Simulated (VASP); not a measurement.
## BP: stress against strain

BP (zinc blende, F-43m, 11.746 Å³/atom and stress up to 0.01 GPa in the relaxed cell, cube axes along x, y and z) under a strain ε along a cube axis (axis z), the other axes held. PBE in VASP (plane waves, PAW), 600 eV, 12×12×12 Γ-centred mesh, Gaussian smearing 0.05 eV; ions are relaxed, or left where forces stay under 0.02 eV/Å, within the symmetry of each cell. Stress is positive for a compressed cell.

Here s stands for strain and y for stress zz.

```
strain (%)  stress zz (GPa)
----------  ---------------
-1.50                  5.18
-1.00                  3.44
-0.50                  1.71
0.00                   0.00
0.50                  -1.69
1.00                  -3.36
1.50                  -5.01
3.00                      ?
```

The 7 complete rows are fitted with a straight line, y against s. Means: s 0, y 0.039. About the means, the sum of products is -23.785 and the sum of squares of s is 7.0000; the slope is their ratio. Least squares gives y = 0.039 - 3.3979·s. Residuals (row less fit): 0.044, 0.003, -0.028, -0.039, -0.030, -0.001, 0.048; standard error 0.039 (degrees of freedom: 5). The slope gives the elastic constant C11 = 340 ± 1 GPa (± standard error of the fit, which holds the terms cut off).

Task: Estimate the missing y (s = 3.00); what did the run itself give?

Result: y = 0.039 - 3.3979 × 3.0 = -10.155 GPa. The calculation gives -9.86 GPa, 0.295 GPa above the prediction (2.0 % of the range of y in the table). The row lies outside the fitted rows, so this is an extrapolation. From the scatter of the fitted rows alone, a prediction at this place has a standard error of 0.060 GPa, so the miss is 4.9 times that.

A polynomial of degree 2 through the 12 other runs of the series gives -9.86 there, so most of the miss is curvature that the fit leaves out. Rows are the converged runs of the series near zero and its far end, less any whose ions stayed unrelaxed beside relaxed ones; series whose fitted rows scatter by over a few per cent of the range, as at a crossing or softening among them, aren't shown in this form. Most that stay on the fit to the last digits aren't either.
